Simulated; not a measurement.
System: cubic perovskite CsHgBr₃ (idealised or unconfirmed structure). Method: LDA (PAW).

Run with plane-wave cutoff 520 eV, 10×10×10 k mesh, Fermi–Dirac smearing 0.05 eV, scalar-relativistic PAW data made under PBE.

Pressure at four volumes; x = ln(V/32.216 Å³). One pressure is withheld.

```tsv
V (Å³/atom)	x	P (GPa)
30.283	-0.0619	?
30.927	-0.0408	1.602
32.216	0.0000	0.017
34.149	0.0583	-1.731
```

### Question
Pass a parabola P(x) through the three rows shown, estimate the bulk modulus and its pressure derivative near zero pressure, and predict the withheld pressure.

### Answer
Slopes between the rows: (0.017 − (1.602))/(0.0000 − (-0.0408)) = -38.85 and (-1.731 − (0.017))/(0.0583 − (0.0000)) = -29.98 GPa. Their difference over the span 0.0991 is c = 8.87/0.0991 = 89.5 GPa, so P(x) = 1.602 + (-38.85)(x − (-0.0408)) + 89.5 (x − (-0.0408))(x − (0.0000)). At the middle row B = −dP/dx = −[-38.85 + 89.5 × 0.0408] = 35.2 GPa, and B′ = dB/dP = 2c/B = 5.1. At x = -0.0619 the parabola gives 2.539 GPa; the run gives 2.554 GPa. The Birch–Murnaghan fit to the energies at all volumes has B0 = 34.8 GPa and B′ = 5.2.

Note: the relaxation could not lower the start's symmetry, so the cell can be a saddle point above a distorted one.

Spin–orbit coupling is not included; it can shift volumes and moduli of such heavy elements.

The program is a first-principles code.
